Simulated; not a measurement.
Consider this model of amorphous C64.

```
CELL_PARAMETERS angstrom
      8.32333     0.06524    -0.17782
      0.06524     8.67684     0.18316
     -0.17779     0.18314     8.81472
ATOMIC_POSITIONS crystal
  C  0.64520 0.30465 0.93778
  C  0.12747 0.35907 0.87358
  C  0.71689 0.67559 0.73930
  C  0.17771 0.81379 0.69940
  C  0.60999 0.25731 0.78820
  C  0.78169 0.74156 0.27089
  C  0.85584 0.41630 0.20981
  C  0.22224 0.53960 0.62803
  C  0.78608 0.00719 0.68421
  C  0.23831 0.44019 0.50715
  C  0.91943 0.67938 0.35410
  C  0.54619 0.11433 0.51520
  C  0.47757 0.85964 0.09161
  C  0.21115 0.21440 0.37136
  C  0.72266 0.45007 0.94933
  C  0.15568 0.19749 0.81791
  C  0.29449 0.28001 0.49883
  C  0.65057 0.99390 0.58717
  C  0.23253 0.87912 0.97870
  C  0.00384 0.36032 0.16359
  C  0.58642 0.17579 0.03115
  C  0.42077 0.12322 0.99078
  C  0.80056 0.38401 0.38116
  C  0.83888 0.47497 0.52309
  C  0.43607 0.75884 0.81946
  C  0.57491 0.73970 0.78347
  C  0.80015 0.74868 0.60288
  C  0.80405 0.42673 0.67557
  C  0.45291 0.21974 0.74169
  C  0.08404 0.41147 0.01904
  C  0.70919 0.66397 0.14316
  C  0.76411 0.27031 0.70915
  C  0.89827 0.88295 0.66877
  C  0.60340 0.13863 0.36135
  C  0.86911 0.63251 0.50165
  C  0.15695 0.47950 0.36123
  C  0.70078 0.07634 0.12224
  C  0.08913 0.63992 0.30880
  C  0.42581 0.20484 0.58088
  C  0.19920 0.05604 0.36595
  C  0.56840 0.74365 0.09408
  C  0.12551 0.34236 0.28984
  C  0.75756 0.51284 0.09713
  C  0.98198 0.94854 0.10252
  C  0.05317 0.93269 0.70033
  C  0.33672 0.18090 0.84981
  C  0.19972 0.61429 0.88731
  C  0.65374 0.01751 0.27175
  C  0.16078 0.75985 0.42348
  C  0.37242 0.97234 0.03035
  C  0.18249 0.91392 0.38603
  C  0.18804 0.70565 0.58403
  C  0.19579 0.49615 0.78728
  C  0.69085 0.86143 0.50168
  C  0.13570 0.57128 0.02906
  C  0.10900 0.68084 0.13801
  C  0.86659 0.14115 0.72291
  C  0.69245 0.27085 0.38276
  C  0.75865 0.52675 0.79557
  C  0.69478 0.86765 0.34510
  C  0.10307 0.84309 0.07666
  C  0.04263 0.10187 0.74977
  C  0.85560 0.02902 0.09191
  C  0.26818 0.76963 0.85345
```

All values below come from PBE, scalar-relativistic without spin-orbit coupling (plane waves to 420 eV, PAW). Neutral PBE cell, which sets geometry, pressure and energy: sampling: a 2×2×2 Γ-centred mesh; Fermi-Dirac width 0.01 eV; collinear spin, started from moments on atoms. In the spin-polarised cell the level spacing at the Fermi energy can part levels of unlike spin.

The cell was made by melting and quenching with the CHGNet potential and then relaxed with DFT. The hot cell started wider than the set density and was brought back towards it in steps. It is the lowest in DFT energy of 2 quenches. It is a model cell: composition and starting density were chosen by hand, and all elements were melted together. No dispersion term was used. Its density started from a set value of 2.01 and ended at 2.01 g/cm³. The quench (nominally 820 K/ps over its main leg) was far faster than any real one, so the model tends to hold more defects than a real film. A cell of this size samples the disorder only roughly. The volume was held where the preparation left it and the shape relaxed.

**Question.** Give the pressure, the energy against reference phases and the spacing of the highest filled and lowest empty levels.

**Answer.** 
```json
{
 "Pressure on a 2×2×2 Γ-centred mesh": "-2.50 GPa",
 "Largest force and stress component on that mesh (the relaxation ran on one k-point at (1/4, 1/4, 1/4))": "0.39 eV/Å and 2.9 GPa",
 "Energy relative to graphite (lowest mix at this level among the phases computed, not always the ambient ones)": "0.753 eV/atom",
 "Level spacing at the Fermi energy on a 2×2×2 Γ-centred mesh (PBE)": "within the smearing (under twice its width)",
 "net_moment": "0.86 μB"
}
```

**Question.** At PBE and the zone centre, how localised are the states just below and above the Fermi level (participation number: the atoms over which a state spreads)?

**Answer.** The highest filled state is spread over 35.1 atoms' worth, largest on C56, with weights by element (charge in smoothed Voronoi cells) C 1.00. The lowest empty state is spread over 24.1 atoms' worth, largest on C35, with weights by element (charge in smoothed Voronoi cells) C 1.00.

The levels at the Fermi energy are partly filled. A closed spacing in one fast-quenched cell at PBE doesn't show the material to be a metal.

Neighbours within C-C 1.74 Å count as bonded.

A PBE run started with 1 μB on atoms that lack a bond or may hold spare charge kept moments and lay lower, so the cell was relaxed again with them.
